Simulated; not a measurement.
Starting geometry of a relaxation of a model of amorphous carbon (C72), as a machine-learned potential (CHGNet) and a short ab initio anneal left it, thermal displacements included (the thermostat lags, so the frame can be far hotter than the set 300 K). It is a model cell: composition and starting density were chosen by hand, and all elements were melted together.

```yaml
crystal:
  lattice:
    - [8.53602, 0.00000, 0.00000]
    - [0.00000, 8.53602, 0.00000]
    - [0.00000, 0.00000, 8.53602]
  atoms:
    - { symbol: C, position: [0.01519, 0.81032, 0.67661] }
    - { symbol: C, position: [0.87564, 0.70331, 0.96571] }
    - { symbol: C, position: [0.18349, 0.32339, 0.98194] }
    - { symbol: C, position: [0.01653, 0.31914, 0.36953] }
    - { symbol: C, position: [0.98162, 0.00323, 0.64434] }
    - { symbol: C, position: [0.86141, 0.47318, 0.59912] }
    - { symbol: C, position: [0.60404, 0.15901, 0.34681] }
    - { symbol: C, position: [0.60699, 0.30019, 0.28085] }
    - { symbol: C, position: [0.34767, 0.51863, 0.53794] }
    - { symbol: C, position: [0.69749, 0.77783, 0.17980] }
    - { symbol: C, position: [0.58731, 0.75923, 0.73354] }
    - { symbol: C, position: [0.98763, 0.55481, 0.52533] }
    - { symbol: C, position: [0.32592, 0.88046, 0.57392] }
    - { symbol: C, position: [0.84532, 0.54521, 0.98960] }
    - { symbol: C, position: [0.25350, 0.18647, 0.96284] }
    - { symbol: C, position: [0.77609, 0.52837, 0.72760] }
    - { symbol: C, position: [0.06914, 0.34671, 0.09019] }
    - { symbol: C, position: [0.04834, 0.25187, 0.22039] }
    - { symbol: C, position: [0.81340, 0.22683, 0.73891] }
    - { symbol: C, position: [0.61031, 0.88839, 0.24342] }
    - { symbol: C, position: [0.07355, 0.99797, 0.35292] }
    - { symbol: C, position: [0.56529, 0.93356, 0.73259] }
    - { symbol: C, position: [0.24999, 0.46612, 0.94253] }
    - { symbol: C, position: [0.03059, 0.48140, 0.37500] }
    - { symbol: C, position: [0.77091, 0.23528, 0.04418] }
    - { symbol: C, position: [0.65421, 0.04269, 0.23422] }
    - { symbol: C, position: [0.54456, 0.13600, 0.51013] }
    - { symbol: C, position: [0.44523, 0.25464, 0.56275] }
    - { symbol: C, position: [0.97966, 0.50287, 0.09166] }
    - { symbol: C, position: [0.86443, 0.07593, 0.75950] }
    - { symbol: C, position: [0.72783, 0.69123, 0.73201] }
    - { symbol: C, position: [0.29798, 0.63908, 0.43946] }
    - { symbol: C, position: [0.65016, 0.61848, 0.20233] }
    - { symbol: C, position: [0.46771, 0.89299, 0.46245] }
    - { symbol: C, position: [0.37249, 0.15978, 0.84550] }
    - { symbol: C, position: [0.24253, 0.61752, 0.97586] }
    - { symbol: C, position: [0.10738, 0.93180, 0.75494] }
    - { symbol: C, position: [0.50835, 0.56846, 0.26814] }
    - { symbol: C, position: [0.12037, 0.83009, 0.35332] }
    - { symbol: C, position: [0.43868, 0.67676, 0.75750] }
    - { symbol: C, position: [0.27534, 0.93265, 0.70883] }
    - { symbol: C, position: [0.77183, 0.07974, 0.10619] }
    - { symbol: C, position: [0.43191, 0.38201, 0.48351] }
    - { symbol: C, position: [0.76951, 0.28460, 0.89349] }
    - { symbol: C, position: [0.37454, 0.87933, 0.93877] }
    - { symbol: C, position: [0.46051, 0.85232, 0.30775] }
    - { symbol: C, position: [0.02229, 0.57278, 0.23123] }
    - { symbol: C, position: [0.82969, 0.80264, 0.08629] }
    - { symbol: C, position: [0.26382, 0.90934, 0.05062] }
    - { symbol: C, position: [0.05980, 0.69177, 0.56715] }
    - { symbol: C, position: [0.68675, 0.34049, 0.14522] }
    - { symbol: C, position: [0.96834, 0.22428, 0.50561] }
    - { symbol: C, position: [0.57154, 0.98581, 0.58215] }
    - { symbol: C, position: [0.87857, 0.77992, 0.81130] }
    - { symbol: C, position: [0.08750, 0.08111, 0.21029] }
    - { symbol: C, position: [0.37523, 0.27322, 0.72200] }
    - { symbol: C, position: [0.79060, 0.45496, 0.86454] }
    - { symbol: C, position: [0.42381, 0.98311, 0.82094] }
    - { symbol: C, position: [0.20706, 0.77953, 0.49138] }
    - { symbol: C, position: [0.41768, 0.68018, 0.32680] }
    - { symbol: C, position: [0.20358, 0.06421, 0.08348] }
    - { symbol: C, position: [0.86670, 0.95596, 0.86688] }
    - { symbol: C, position: [0.01819, 0.06799, 0.49539] }
    - { symbol: C, position: [0.18550, 0.74741, 0.08322] }
    - { symbol: C, position: [0.31541, 0.42468, 0.77607] }
    - { symbol: C, position: [0.50699, 0.41337, 0.35206] }
    - { symbol: C, position: [0.84938, 0.94584, 0.02222] }
    - { symbol: C, position: [0.35478, 0.54478, 0.68910] }
    - { symbol: C, position: [0.86045, 0.30376, 0.59434] }
    - { symbol: C, position: [0.35500, 0.72959, 0.89745] }
    - { symbol: C, position: [0.09570, 0.73361, 0.20788] }
    - { symbol: C, position: [0.72541, 0.49321, 0.13359] }
```

Calculation: PBE, scalar-relativistic without spin-orbit coupling (plane waves to 420 eV, PAW). Sampling: one k-point at (1/4, 1/4, 1/4); Fermi-Dirac width 0.05 eV; no spin polarisation. The cell is held.

Neighbours within C-C 1.78 Å count as bonded.

Problem. What does the relaxation do?

Solution. The energy falls by 218 meV/atom in 20 steps, and the largest force component goes from 8.07 to 0.029 eV/Å. The calculation finished and met its thresholds. Stress components of up to 19.7 GPa stay. Mean coordination at one set of cut-offs (metal atoms count anions alone where O, N, F or Cl are present): C 3.08 to 3.08. A later run seeded with moments kept them and lay lower, so this end isn't the lowest state found.

Problem. How do the atoms move (Å, apart from the cell's own change and a common shift)?

Solution. 
```
atom     dx     dy     dz
----  -----  -----  -----
C62   -0.96  -0.03  -0.47
C67   -0.85   0.18  -0.33
C37    0.17  -0.52   0.28
C48   -0.41   0.16  -0.32
C42   -0.49   0.07  -0.20
C34   -0.34   0.23   0.23
C28    0.36   0.12   0.27
C5    -0.29  -0.18  -0.27
C54   -0.32   0.11  -0.23
C46    0.18  -0.05   0.36
C69    0.37   0.00   0.16
C30   -0.12  -0.15  -0.34
C38    0.28   0.09   0.25
C70    0.29  -0.19   0.15
C65    0.28  -0.10   0.20
C56    0.24  -0.08   0.22
C2    -0.23   0.15  -0.16
C13   -0.29   0.00  -0.06
C25   -0.25   0.05  -0.12
C66    0.25   0.11   0.02
C1    -0.23   0.12   0.08
C45    0.15  -0.10   0.18
C43    0.20   0.13   0.08
C72    0.18   0.14  -0.10
C44    0.19   0.08  -0.14
C19    0.22  -0.08  -0.01
C59   -0.16  -0.16  -0.05
C53   -0.20   0.10  -0.04
C41   -0.12  -0.13   0.14
C27    0.20   0.10   0.01
C20    0.05   0.03   0.21
C36    0.19   0.03   0.08
C15    0.07  -0.15   0.13
C8     0.16   0.12   0.02
C33    0.18   0.04   0.07
C51    0.16   0.11  -0.03
C50   -0.15   0.12  -0.01
C55    0.17   0.08   0.00
C60    0.11   0.08   0.13
C11   -0.09  -0.04  -0.15
C35    0.02  -0.16   0.08
C68    0.14  -0.04   0.09
C23    0.13  -0.09  -0.06
C52    0.08   0.03  -0.15
C31   -0.06   0.00  -0.15
C12   -0.10   0.09  -0.10
C49    0.00  -0.14   0.03
C61    0.02  -0.14  -0.01
C24   -0.12   0.04  -0.04
C4    -0.08   0.02  -0.10
C3     0.06  -0.03   0.11
C6     0.10  -0.05   0.05
C63   -0.06  -0.03  -0.10
C7     0.11   0.05   0.01
C40    0.03  -0.08   0.08
C14    0.07   0.09   0.01
C29    0.10  -0.05   0.00
C47    0.10   0.01   0.01
C58   -0.03  -0.06   0.08
C39   -0.04   0.03  -0.09
C32    0.09   0.02   0.03
C21    0.06  -0.03  -0.07
C16    0.00   0.02  -0.09
C71    0.01  -0.07   0.06
C17   -0.09  -0.03  -0.02
C26    0.03   0.06   0.05
C22    0.07   0.00   0.04
C57    0.08   0.01  -0.03
C9     0.08   0.01   0.01
C10    0.03   0.02   0.06
C64    0.02  -0.04  -0.02
C18    0.02  -0.04  -0.02
```
